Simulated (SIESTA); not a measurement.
**A self-consistent single point of YCuO2 (R-3m, 4 atoms in the cell) with SIESTA**

Method: LDA PW92, numerical atomic orbitals TZP, PseudoDojo LDA standard norm-conserving potentials (rewritten from UPF to PSML) run with SIESTA.

This input was run:

```
# files in the folder: Y.psml Cu.psml O.psml (PseudoDojo LDA standard)
SystemName  YCuO2
SystemLabel YCuO2

NumberOfAtoms                4
NumberOfSpecies              3
%block ChemicalSpeciesLabel
  1 39 Y
  2 29 Cu
  3 8 O
%endblock ChemicalSpeciesLabel
LatticeConstant              1.0 Bohr
%block LatticeVectors
     3.335990220    1.926035322   10.719911748
    -3.335990220    1.926035322   10.719911748
     0.000000000   -3.852070645   10.719911748
%endblock LatticeVectors
AtomicCoordinatesFormat      ScaledCartesian
%block AtomicCoordinatesAndAtomicSpecies
     0.000000000    0.000000000   16.079867622  1
     0.000000000    0.000000000    0.000000000  2
     0.000000000    0.000000000    3.423050060  3
    -0.000000000   -0.000000000   28.736685185  3
%endblock AtomicCoordinatesAndAtomicSpecies

XC.functional                LDA
XC.authors                   PW92
PAO.BasisSize                TZP
PAO.EnergyShift              0.005 Ry
MeshCutoff                   350 Ry
%block kgrid.MonkhorstPack
    6   0   0  0.0
    0   6   0  0.0
    0   0   6  0.0
%endblock kgrid.MonkhorstPack
OccupationFunction           FD
ElectronicTemperature        10 K

MaxSCFIterations             150
SCF.Mixer.Method             Pulay
SCF.Mixer.Weight             0.1
SCF.Mixer.History            8
SCF.DM.Tolerance             1.0E-05
Diag.ParallelOverK           true
WriteForces                  true
```

Output (repeated stretches shortened):

```
reinit: Reading from file input.fdf

reinit: System Name: YCuO2
reinit: System Label: YCuO2

coor:   Atomic-coordinates input format  =     Cartesian coordinates
coor:                                          (in units of alat)

siesta: Atomic coordinates (Bohr) and species
siesta:      0.00000   0.00000  16.07987  1        1
siesta:      0.00000   0.00000   0.00000  2        2
siesta:      0.00000   0.00000   3.42305  3        3
siesta:     -0.00000  -0.00000  28.73669  3        4

siesta: System type = bulk

initatomlists: Number of atoms, orbitals, and projectors:      4    84    62

siesta: ******************** Simulation parameters ****************************
redata: Spin configuration                          = none
redata: Time-Reversal Symmetry                      = T
redata: Number of Atomic Species                    =        3
redata: Mesh Cutoff                                 =   350.0000 Ry
redata: Net charge of the system                    =     0.0000 |e|
redata: Min. number of SCF Iter                     =        0
redata: Max. number of SCF Iter                     =      150
redata: SCF convergence failure will abort job
redata: SCF mix quantity                            = Hamiltonian
redata: Mix DM or H after convergence               =   F
redata: Recompute H after scf cycle                 =   F
redata: Mix DM in first SCF step                    =   T
redata: No kicks to SCF
redata: DM Mixing Weight for Kicks                  =     0.5000
redata: Require Harris convergence for SCF          =   F
redata: Harris energy tolerance for SCF             =     0.000100 eV
redata: Require DM convergence for SCF              =   T
redata: DM tolerance for SCF                        =     0.000010
redata: Require EDM convergence for SCF             =   F
redata: EDM tolerance for SCF                       =     0.001000 eV
redata: Require H convergence for SCF               =   T
redata: Hamiltonian tolerance for SCF               =     0.001000 eV
redata: Require (free) Energy convergence for SCF   =   F
redata: (free) Energy tolerance for SCF             =     0.000100 eV
redata: Using DFT-D3 dispersion                     =   F
redata: Using Saved Data (generic)                  =   F
redata: Method of Calculation                       = Diagonalization
redata: Electronic Temperature                      =    10.0000 K
redata: Number of TDED substeps                     =        3
redata: Dynamics option                             = Single-point calculation
redata: Save all siesta data in one NC              =   F
redata: ***********************************************************************

%block SCF.Mixers
  Pulay
%endblock SCF.Mixers

%block SCF.Mixer.Pulay
  # Mixing method
  method pulay
  variant stable

  # Mixing options
  weight 0.1000
  weight.linear 0.1000
  history 8
%endblock SCF.Mixer.Pulay

DM_history_depth set to one: no extrapolation allowed by default for geometry relaxation
Size of DM history Fstack: 1
Total number of electrons:    42.000000
Total ionic charge:    42.000000

* ProcessorY, Blocksize:    1  64

* Orbital distribution balance (max,min):    84    84

k-point displ. along   1 input, could be:     0.00    0.50
k-point displ. along   2 input, could be:     0.00    0.50
k-point displ. along   3 input, could be:     0.00    0.50
 Kpoints in:          144 . Kpoints trimmed:          132

siesta: k-grid: Number of k-points = 132
siesta: k-points from Monkhorst-Pack grid
siesta: k-cutoff (effective) =    10.592 Ang
siesta: k-point supercell and displacements
siesta: k-grid:     6     0     0      0.000
siesta: k-grid:     0     6     0      0.000
siesta: k-grid:     0     0     6      0.000

diag: Algorithm                                     = D&C
diag: Parallel over k                               =   F
diag: Use parallel 2D distribution                  =   F
diag: Parallel block-size                           = 64
diag: Parallel distribution                         =     1 x     1
diag: Used triangular part                          = Lower
diag: Absolute tolerance                            =  0.100E-15
diag: Orthogonalization factor                      =  0.100E-05
diag: Memory factor                                 =  1.0000

superc: Internal auxiliary supercell:     7 x     7 x     7  =     343
superc: Number of atoms, orbitals, and projectors:   1372  28812  21266

                        Single-point calculation

superc: Internal auxiliary supercell:     7 x     7 x     7  =     343
superc: Number of atoms, orbitals, and projectors:   1372  28812  21266

outcell: Unit cell vectors (Ang):
        1.765330    1.019214    5.672733
       -1.765330    1.019214    5.672733
        0.000000   -2.038428    5.672733

outcell: Cell vector modules (Ang)   :    6.027859    6.027859    6.027859
outcell: Cell angles (23,13,12) (deg):     34.0587     34.0587     34.0587
outcell: Cell volume (Ang**3)        :     61.2400
new_DM -- step:     1
Initializing Density Matrix...

Attempting to read DM from file... Failed...
DM filled with atomic data:

InitMesh: MESH = 64 x 64 x 64 = 262144
InitMesh: Mesh cutoff (required, used) =   350.000   351.785 Ry

stepf: Fermi-Dirac step function

        iscf     Eharris(eV)        E_KS(eV)     FreeEng(eV)     dDmax    Ef(eV) dHmax(eV)
   scf:    1    -5957.436524    -6770.736663    -6770.736696  1.790132 -0.806636135.139618
   scf:    2    -7135.069571    -7164.315746    -7164.315746  1.897171 -6.559497 14.879953
   scf:    3    -7168.332124    -7166.417250    -7166.417250  0.099045 -5.949501 11.075511
   scf:    4    -7169.287151    -7169.278571    -7169.278571  0.421702 -4.213821  3.062771
   scf:    5    -7165.758408    -7168.279871    -7168.279871  0.376092 -6.002265  8.188415
   scf:    6    -7169.758555    -7169.112786    -7169.112786  0.083473 -5.626266  4.789547
   [... 5 lines left out ...]
   scf:   12    -7169.477563    -7169.477568    -7169.477568  0.000058 -4.923215  0.051864
   scf:   13    -7169.477636    -7169.477625    -7169.477625  0.001318 -4.917621  0.003494
   scf:   14    -7169.477625    -7169.477625    -7169.477625  0.000091 -4.918121  0.000643
   scf:   15    -7169.477625    -7169.477625    -7169.477625  0.000026 -4.918175  0.000284
   scf:   16    -7169.477625    -7169.477625    -7169.477625  0.000006 -4.918144  0.000010

SCF Convergence by DM+H criterion
max |DM_out - DM_in|         :     0.0000064979
max |H_out - H_in|      (eV) :     0.0000103373
SCF cycle converged after 16 iterations

Using DM_out to compute the final energy and forces

siesta: E_KS(eV) =            -7169.4776

siesta: E_KS - E_eggbox =     -7169.4776

siesta: Atomic forces (eV/Ang):
     1   -0.000000    0.000000   -0.000000
     2   -0.000000    0.000000    0.000000
     3   -0.000000    0.000001    0.020257
     4    0.000000   -0.000001   -0.020257
   Tot   -0.000000   -0.000000   -0.000000
   Max    0.020257
   Res    0.008270    sqrt( Sum f_i^2 / 3N )
   Max    0.020257    constrained

Stress tensor Voigt[x,y,z,yz,xz,xy] (kbar):       53.36       53.36       53.74        0.00        0.00       -0.00
(Free)E + p*V (eV/cell)    -7171.5221
Target enthalpy (eV/cell)    -7169.4776

siesta: Program's energy decomposition (eV):
siesta: Ebs     =     -1215.124798
siesta: Eions   =      9348.227238
siesta: Ena     =       874.752610
siesta: Ekin    =      3282.604106
siesta: Enl     =      -945.523634
siesta: Eso     =         0.000000
siesta: Edftu   =         0.000000
siesta: DEna    =        31.142995
siesta: DUscf   =         3.134842
siesta: DUext   =         0.000000
siesta: Ex      =      -976.738869
siesta: Ec      =       -90.622437
siesta: Exc     =     -1067.361306
siesta: Eharris =     -7169.477625
siesta: Etot    =     -7169.477625
siesta: FreeEng =     -7169.477625

siesta: Stress tensor (static) (eV/Ang**3):
siesta:     0.033307    0.000000    0.000000
siesta:    -0.000000    0.033308    0.000000
siesta:     0.000000    0.000000    0.033541

siesta: Cell volume =         61.239957 Ang**3

siesta: Pressure (static):
siesta:                Solid            Molecule  Units
siesta:          -0.00036361         -0.00034753  Ry/Bohr**3
siesta:          -0.03338541         -0.03190843  eV/Ang**3
siesta:         -53.48932399        -51.12294547  kBar
```

The run converged in 16 iterations.

The starting cell comes from a database of computed structures (which also holds hypothetical and non-ambient phases and stackings), without a prior relaxation at this level. Values carry the incompleteness of an atom-centred basis. With a pressure of about -5 GPa the cell is away from its equilibrium volume at this level.

Cost on one core of a shared machine: roughly 2 min.
